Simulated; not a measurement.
## KBr: response to strain

The parent structure is KBr in the rock salt structure (space group Fm-3m, No. 225).

```xyz
2
Lattice="0.0000 3.3527 3.3527 3.3527 0.0000 3.3527 3.3527 3.3527 0.0000" Properties=species:S:1:pos:R:3 pbc="T T T"
K      0.0000     0.0000     0.0000
Br     3.3527     3.3527     3.3527
```

Cartesian axes are those of the cell as printed.

Strains are applied to the cell and any free atomic positions relax; under biaxial strain the out-of-plane vector relaxes too.

Level of theory: PBE (PAW; 420 eV plane waves; without spin-orbit coupling).

Notes on the quantities. energy relative to the base: free energy F; in-plane stress: mean in-plane stress (compression positive).

```json
[
 {"case": "base", "energy relative to the base": "0 meV/atom", "out-of-plane strain": "–", "in-plane stress": "–"},
 {"case": "biaxial strain −2.08 %, plane normal [111], relaxed out of plane", "energy relative to the base": "+2.2 meV/atom", "out-of-plane strain": "+2.00 %", "in-plane stress": "+0.5 GPa"},
 {"case": "biaxial strain −1.67 %, plane normal [111], relaxed out of plane", "energy relative to the base": "+1.4 meV/atom", "out-of-plane strain": "+1.61 %", "in-plane stress": "+0.4 GPa"},
 {"case": "biaxial strain −1.25 %, plane normal [111], relaxed out of plane", "energy relative to the base": "+0.8 meV/atom", "out-of-plane strain": "+1.21 %", "in-plane stress": "+0.3 GPa"},
 {"case": "biaxial strain −0.42 %, plane normal [111], relaxed out of plane", "energy relative to the base": "+0.1 meV/atom", "out-of-plane strain": "+0.41 %", "in-plane stress": "+0.1 GPa"},
 {"case": "biaxial strain +0.42 %, plane normal [111], relaxed out of plane", "energy relative to the base": "+0.1 meV/atom", "out-of-plane strain": "-0.41 %", "in-plane stress": "-0.1 GPa"},
 {"case": "biaxial strain +0.83 %, plane normal [111], relaxed out of plane", "energy relative to the base": "+0.3 meV/atom", "out-of-plane strain": "-0.81 %", "in-plane stress": "-0.2 GPa"},
 {"case": "biaxial strain +1.25 %, plane normal [111], relaxed out of plane", "energy relative to the base": "+0.7 meV/atom", "out-of-plane strain": "-1.23 %", "in-plane stress": "-0.2 GPa"},
 {"case": "biaxial strain +1.67 %, plane normal [111], relaxed out of plane", "energy relative to the base": "+1.3 meV/atom", "out-of-plane strain": "-1.65 %", "in-plane stress": "-0.3 GPa"},
 {"case": "biaxial strain +2.08 %, plane normal [111], relaxed out of plane", "energy relative to the base": "+2.0 meV/atom", "out-of-plane strain": "-2.07 %", "in-plane stress": "-0.4 GPa"}
]
```

Whether these cells are dynamically stable was not tested.
